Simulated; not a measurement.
Structure of amorphous Si37O77 on silicon (111) (periodic cell): Atoms 1 to 72 are the crystal's; the lateral cell is the crystal's, and c was relaxed.

```yaml
crystal:
  lattice:
    - [11.60360, 0.00000, 0.00000]
    - [0.00000, 13.39870, 0.00000]
    - [0.00000, 0.00000, 20.46782]
  atoms:
    - { symbol: Si, position: [0.15372, 0.06963, 0.01271] }
    - { symbol: Si, position: [0.99231, 0.34421, 0.01620] }
    - { symbol: Si, position: [0.17490, 0.58221, 0.02459] }
    - { symbol: Si, position: [0.99774, 0.81481, 0.01924] }
    - { symbol: Si, position: [0.49893, 0.07079, 0.01154] }
    - { symbol: Si, position: [0.33228, 0.33178, 0.00454] }
    - { symbol: Si, position: [0.50177, 0.58286, 0.00827] }
    - { symbol: Si, position: [0.33975, 0.83536, 0.01961] }
    - { symbol: Si, position: [0.84900, 0.08528, 0.01395] }
    - { symbol: Si, position: [0.66784, 0.32659, 0.01730] }
    - { symbol: Si, position: [0.83791, 0.57669, 0.02785] }
    - { symbol: Si, position: [0.65276, 0.83674, 0.01273] }
    - { symbol: Si, position: [0.99841, 0.98516, 0.05830] }
    - { symbol: Si, position: [0.16217, 0.24548, 0.04081] }
    - { symbol: Si, position: [0.00821, 0.50204, 0.06601] }
    - { symbol: Si, position: [0.17283, 0.74888, 0.05612] }
    - { symbol: Si, position: [0.32896, 0.00175, 0.05571] }
    - { symbol: Si, position: [0.49574, 0.24272, 0.04423] }
    - { symbol: Si, position: [0.34182, 0.49297, 0.05358] }
    - { symbol: Si, position: [0.49960, 0.74396, 0.05674] }
    - { symbol: Si, position: [0.67503, 0.00249, 0.04788] }
    - { symbol: Si, position: [0.83753, 0.24851, 0.05592] }
    - { symbol: Si, position: [0.66405, 0.49586, 0.05185] }
    - { symbol: Si, position: [0.82111, 0.74593, 0.05243] }
    - { symbol: Si, position: [0.00555, 0.98623, 0.17182] }
    - { symbol: Si, position: [0.17042, 0.23953, 0.16270] }
    - { symbol: Si, position: [0.00931, 0.49399, 0.17810] }
    - { symbol: Si, position: [0.17525, 0.74557, 0.17064] }
    - { symbol: Si, position: [0.33532, 0.99913, 0.17033] }
    - { symbol: Si, position: [0.50074, 0.24139, 0.16241] }
    - { symbol: Si, position: [0.34436, 0.48897, 0.17052] }
    - { symbol: Si, position: [0.50298, 0.74187, 0.17010] }
    - { symbol: Si, position: [0.67406, 0.99451, 0.16349] }
    - { symbol: Si, position: [0.84090, 0.24223, 0.16945] }
    - { symbol: Si, position: [0.66708, 0.49458, 0.16828] }
    - { symbol: Si, position: [0.82975, 0.74047, 0.16938] }
    - { symbol: Si, position: [0.00600, 0.15466, 0.20609] }
    - { symbol: Si, position: [0.17560, 0.40470, 0.20583] }
    - { symbol: Si, position: [0.00657, 0.66470, 0.20708] }
    - { symbol: Si, position: [0.17653, 0.91016, 0.20970] }
    - { symbol: Si, position: [0.33885, 0.16456, 0.21111] }
    - { symbol: Si, position: [0.51064, 0.40397, 0.20923] }
    - { symbol: Si, position: [0.33832, 0.65762, 0.20642] }
    - { symbol: Si, position: [0.50424, 0.91262, 0.19953] }
    - { symbol: Si, position: [0.66996, 0.16190, 0.19957] }
    - { symbol: Si, position: [0.83624, 0.41135, 0.20241] }
    - { symbol: Si, position: [0.66422, 0.66003, 0.21274] }
    - { symbol: Si, position: [0.83582, 0.90736, 0.20278] }
    - { symbol: Si, position: [0.00633, 0.14972, 0.32260] }
    - { symbol: Si, position: [0.17919, 0.39719, 0.32055] }
    - { symbol: Si, position: [0.97557, 0.67928, 0.32057] }
    - { symbol: Si, position: [0.18393, 0.90881, 0.32410] }
    - { symbol: Si, position: [0.34547, 0.16111, 0.33134] }
    - { symbol: Si, position: [0.52242, 0.40018, 0.32699] }
    - { symbol: Si, position: [0.33550, 0.66029, 0.32094] }
    - { symbol: Si, position: [0.50659, 0.91156, 0.31403] }
    - { symbol: Si, position: [0.67378, 0.16038, 0.31344] }
    - { symbol: Si, position: [0.84193, 0.41180, 0.31562] }
    - { symbol: Si, position: [0.64868, 0.66564, 0.33097] }
    - { symbol: Si, position: [0.83855, 0.90708, 0.31528] }
    - { symbol: Si, position: [0.17895, 0.07364, 0.36317] }
    - { symbol: Si, position: [0.00433, 0.31908, 0.35262] }
    - { symbol: Si, position: [0.19372, 0.55745, 0.36578] }
    - { symbol: Si, position: [0.00929, 0.84179, 0.35901] }
    - { symbol: Si, position: [0.51796, 0.07300, 0.35884] }
    - { symbol: Si, position: [0.35011, 0.33053, 0.36550] }
    - { symbol: Si, position: [0.49167, 0.56489, 0.36567] }
    - { symbol: Si, position: [0.35190, 0.82502, 0.36368] }
    - { symbol: Si, position: [0.82947, 0.06921, 0.35467] }
    - { symbol: Si, position: [0.69835, 0.31581, 0.36580] }
    - { symbol: Si, position: [0.81742, 0.58065, 0.35129] }
    - { symbol: Si, position: [0.67103, 0.83770, 0.35953] }
    - { symbol: Si, position: [0.19258, 0.63149, 0.74096] }
    - { symbol: Si, position: [0.81912, 0.36184, 0.69900] }
    - { symbol: Si, position: [0.07838, 0.83248, 0.74980] }
    - { symbol: Si, position: [0.99612, 0.46446, 0.53170] }
    - { symbol: Si, position: [0.69065, 0.17031, 0.67058] }
    - { symbol: Si, position: [0.20879, 0.06711, 0.47675] }
    - { symbol: Si, position: [0.34903, 0.48693, 0.47165] }
    - { symbol: Si, position: [0.15395, 0.54124, 0.87407] }
    - { symbol: Si, position: [0.05593, 0.80002, 0.50580] }
    - { symbol: Si, position: [0.77013, 0.48257, 0.82265] }
    - { symbol: Si, position: [0.91153, 0.47675, 0.89979] }
    - { symbol: Si, position: [0.46142, 0.83004, 0.64706] }
    - { symbol: Si, position: [0.38779, 0.83973, 0.78354] }
    - { symbol: Si, position: [0.45221, 0.61284, 0.71319] }
    - { symbol: Si, position: [0.56567, 0.23160, 0.74998] }
    - { symbol: Si, position: [0.22644, 0.40643, 0.57841] }
    - { symbol: Si, position: [0.18086, 0.16116, 0.66540] }
    - { symbol: Si, position: [0.04781, 0.48034, 0.66729] }
    - { symbol: Si, position: [0.65114, 0.20561, 0.90009] }
    - { symbol: Si, position: [0.48619, 0.90863, 0.91008] }
    - { symbol: Si, position: [0.13991, 0.04098, 0.78134] }
    - { symbol: Si, position: [0.99107, 0.03915, 0.89464] }
    - { symbol: Si, position: [0.87322, 0.29317, 0.48335] }
    - { symbol: Si, position: [0.58152, 0.41897, 0.66109] }
    - { symbol: Si, position: [0.30944, 0.84980, 0.51251] }
    - { symbol: Si, position: [0.54042, 0.26159, 0.55756] }
    - { symbol: Si, position: [0.34921, 0.19511, 0.56526] }
    - { symbol: Si, position: [0.51172, 0.53380, 0.85667] }
    - { symbol: Si, position: [0.67564, 0.99474, 0.46266] }
    - { symbol: Si, position: [0.97543, 0.59214, 0.45829] }
    - { symbol: Si, position: [0.99911, 0.13222, 0.56761] }
    - { symbol: Si, position: [0.32362, 0.36814, 0.88938] }
    - { symbol: Si, position: [0.76164, 0.71456, 0.78884] }
    - { symbol: Si, position: [0.31276, 0.19526, 0.78244] }
    - { symbol: Si, position: [0.69257, 0.95495, 0.61575] }
    - { symbol: Si, position: [0.94249, 0.91890, 0.62482] }
    - { symbol: Si, position: [0.93439, 0.81209, 0.87333] }
    - { symbol: O, position: [0.28673, 0.29993, 0.58386] }
    - { symbol: O, position: [0.89775, 0.19691, 0.53106] }
    - { symbol: O, position: [0.47679, 0.90827, 0.83035] }
    - { symbol: O, position: [0.01779, 0.52909, 0.85995] }
    - { symbol: O, position: [0.26625, 0.96512, 0.50690] }
    - { symbol: O, position: [0.67489, 0.31698, 0.93464] }
    - { symbol: O, position: [0.88186, 0.39238, 0.53024] }
    - { symbol: O, position: [0.26004, 0.08901, 0.80784] }
    - { symbol: O, position: [0.08512, 0.08720, 0.51219] }
    - { symbol: O, position: [0.23538, 0.54501, 0.44230] }
    - { symbol: O, position: [0.99665, 0.88440, 0.69484] }
    - { symbol: O, position: [0.15364, 0.91993, 0.78614] }
    - { symbol: O, position: [0.52328, 0.52685, 0.67384] }
    - { symbol: O, position: [0.01308, 0.85968, 0.56901] }
    - { symbol: O, position: [0.37867, 0.82298, 0.44454] }
    - { symbol: O, position: [0.22796, 0.23691, 0.72325] }
    - { symbol: O, position: [0.31240, 0.59843, 0.70519] }
    - { symbol: O, position: [0.38491, 0.82973, 0.57878] }
    - { symbol: O, position: [0.80742, 0.24085, 0.68366] }
    - { symbol: O, position: [0.95299, 0.39761, 0.69038] }
    - { symbol: O, position: [0.32350, 0.48532, 0.55010] }
    - { symbol: O, position: [0.18078, 0.59261, 0.94384] }
    - { symbol: O, position: [0.89331, 0.10270, 0.93520] }
    - { symbol: O, position: [0.19380, 0.77965, 0.51260] }
    - { symbol: O, position: [0.67234, 0.87724, 0.43778] }
    - { symbol: O, position: [0.98208, 0.30684, 0.43298] }
    - { symbol: O, position: [0.54484, 0.34634, 0.72243] }
    - { symbol: O, position: [0.42657, 0.43773, 0.86003] }
    - { symbol: O, position: [0.29118, 0.12090, 0.62156] }
    - { symbol: O, position: [0.00222, 0.78138, 0.94006] }
    - { symbol: O, position: [0.74929, 0.29336, 0.44343] }
    - { symbol: O, position: [0.78504, 0.38568, 0.77455] }
    - { symbol: O, position: [0.63995, 0.20018, 0.59798] }
    - { symbol: O, position: [0.58309, 0.88456, 0.63115] }
    - { symbol: O, position: [0.02841, 0.08283, 0.82267] }
    - { symbol: O, position: [0.44067, 0.17601, 0.75272] }
    - { symbol: O, position: [0.20399, 0.42753, 0.87407] }
    - { symbol: O, position: [0.70791, 0.04904, 0.66706] }
    - { symbol: O, position: [0.48682, 0.71663, 0.67524] }
    - { symbol: O, position: [0.05602, 0.60573, 0.38389] }
    - { symbol: O, position: [0.35114, 0.37074, 0.44424] }
    - { symbol: O, position: [0.84273, 0.58517, 0.43252] }
    - { symbol: O, position: [0.40222, 0.89026, 0.70809] }
    - { symbol: O, position: [0.79162, 0.05139, 0.43373] }
    - { symbol: O, position: [0.48648, 0.60443, 0.79188] }
    - { symbol: O, position: [0.61878, 0.23448, 0.82414] }
    - { symbol: O, position: [0.55804, 0.05369, 0.43760] }
    - { symbol: O, position: [0.99491, 0.69116, 0.50131] }
    - { symbol: O, position: [0.49957, 0.59453, 0.92626] }
    - { symbol: O, position: [0.17379, 0.43168, 0.64996] }
    - { symbol: O, position: [0.99496, 0.52870, 0.60007] }
    - { symbol: O, position: [0.86147, 0.56332, 0.94861] }
    - { symbol: O, position: [0.11679, 0.40138, 0.52776] }
    - { symbol: O, position: [0.12485, 0.06665, 0.70426] }
    - { symbol: O, position: [0.00404, 0.77877, 0.80711] }
    - { symbol: O, position: [0.67991, 0.99749, 0.54143] }
    - { symbol: O, position: [0.01706, 0.85993, 0.43989] }
    - { symbol: O, position: [0.31951, 0.26678, 0.84574] }
    - { symbol: O, position: [0.16300, 0.74700, 0.71987] }
    - { symbol: O, position: [0.95899, 0.37612, 0.93849] }
    - { symbol: O, position: [0.64006, 0.48792, 0.85162] }
    - { symbol: O, position: [0.78865, 0.59222, 0.78598] }
    - { symbol: O, position: [0.94524, 0.03855, 0.60849] }
    - { symbol: O, position: [0.92633, 0.93344, 0.87865] }
    - { symbol: O, position: [0.72328, 0.42375, 0.65535] }
    - { symbol: O, position: [0.30400, 0.15518, 0.49371] }
    - { symbol: O, position: [0.80754, 0.88593, 0.62347] }
    - { symbol: O, position: [0.48534, 0.02625, 0.93449] }
    - { symbol: O, position: [0.11473, 0.03871, 0.93513] }
    - { symbol: O, position: [0.81110, 0.75586, 0.86240] }
    - { symbol: O, position: [0.53197, 0.37351, 0.59225] }
    - { symbol: O, position: [0.60598, 0.85249, 0.93474] }
    - { symbol: O, position: [0.37189, 0.84963, 0.93972] }
    - { symbol: O, position: [0.07865, 0.56647, 0.71963] }
    - { symbol: O, position: [0.07566, 0.20171, 0.61827] }
    - { symbol: O, position: [0.21011, 0.61394, 0.81903] }
    - { symbol: O, position: [0.46402, 0.54818, 0.44677] }
```

The numbers are results of PBE, scalar-relativistic without spin-orbit coupling (plane waves to 420 eV, PAW), not measurements.

The film was packed at random, melted and quenched by ab initio MD while the crystal's atoms were held, annealed with the faces free, and all was then relaxed with DFT. The hot cell started wider than the set density and was brought back towards it in steps. It is a model cell: composition and starting density were chosen by hand. No dispersion term was used.

Cut-offs for bonds: Si-Si 2.60 Å, Si-O 1.96 Å, O-O 1.58 Å. Two cations that share two anions don't count as bonded, nor two that share one unless they lie closer than Si-Si 2.38 Å.

Which bonds join crystal and film, and how many per nm² of interface (two interfaces a cell)?

Si-O: 24 (7.7 per nm²), Si-Si: 2 (0.6 per nm²).

Give the coordination and bond lengths of the film's atoms.


The mean coordination of Si by anions is 3.54 (4 with 2, 9 with 3, 24 with 4); 10 close contacts or bonds to cations besides, the mean coordination of O is 2.01 (76 with 2, 1 with 3) and the mean Si-O bond is 1.641 Å (spread 0.021 Å). The mean Si-Si bond is 2.334 Å (spread 0.049 Å) and the bond angle at Si is mean 109.3°, spread 4.6°. The bond angle at O comes out as mean 137.3°, spread 13.9°.

How many Si atoms have 0, 1, 2, 3 and 4 or more oxygen neighbours?

0: 49, 1: 22, 2: 5, 3: 9, 4: 24.
